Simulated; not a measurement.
Abridged output:

```
Pseudopotential: Nb, paw, valence charge 13
Pseudopotential: Cr, paw, valence charge 14
Crystal: 6 atoms, lattice volume = 81.075 Å³
Basis set: ecut = 420 eV, 1591 PW (Γ), exchange–correlation on 72×72×72 points (8 copies of the dense FFT grid, shifted against one another)
Bands: 50, of which v1, the nominal top of the filled ones, is band 41 counted from 1 (40 counted from 0)
Symmetry: 48 space group operations
k-points: 72 of 1728
Functional: x = pbesol(κ = 0.804, μ = 0.12345679012345678), c = pbesol(β = 0.046)
SCF iter   1: F=—  HF=-22387.916444 eV  |F-HF|=—  |Δ(HF+E_count)|=         —  Δρ=9.80e-3  dr2=6.41e-2  ethr=1.77e-3  ⟨swp⟩=5.0  Hψ=11725  notcnv=0
SCF iter   2: F=—  HF=-22387.905928 eV  |F-HF|=—  |Δ(HF+E_count)|=   1.05e-2  Δρ=2.69e-3  dr2=3.73e-3  ethr=7.82e-5  ⟨swp⟩=2.0  Hψ=5797  notcnv=0
SCF 1 converged in 8 iterations: F = -22387.904976 eV  dr2 = 1.30e-10
SCF converged after 8 iterations
Free energy (F): -22387.904976 eV
Internal energy: -22387.845667 eV  (E = F + TS)
E sigma→0 (E₀):  -22387.875322 eV
Entropy (-TS):   -0.059309 eV (-9.885 meV/atom)
Fermi energy:    18.981622 eV
--- Forces (eV/Å), atoms counted from 1 ---
  atom   1  Nb    -0.00000000     0.00000000    -0.00000000
  atom   2  Nb    -0.00000000     0.00000000     0.00000000
  atom   3  Cr     0.00000000     0.00000000     0.00000000
  atom   4  Cr     0.00000000     0.00000000    -0.00000000
  atom   5  Cr     0.00000000    -0.00000000    -0.00000000
  atom   6  Cr     0.00000000    -0.00000000     0.00000000
--- Stress (GPa, compression-positive) ---
       -0.005734       0.000000      -0.000000
        0.000000      -0.005734      -0.000000
       -0.000000       0.000000      -0.005734
  P = ⅓ Tr σ = -0.0057 GPa (-0.057 kbar)
```

### Question
What was computed, and what are the main results?

### Answer
NbCr2, 6 atoms in the cell, with PBEsol, no spin-orbit coupling. The last SCF converged to F = -22387.904976 eV, or -3731.3175 eV per atom, at a pressure of -0.01 GPa. The total energy compares only with runs of the same code, potentials and settings.

Stability against distortions was not tested. Starting moments died away, wholly or in part, for the base; another magnetic solution may exist. All final runs are without spin polarisation. The cell is NbCr$_{2}$ in the cubic Laves (MgCu2 type) structure (space group Fd-3m, No. 227; non-magnetic).
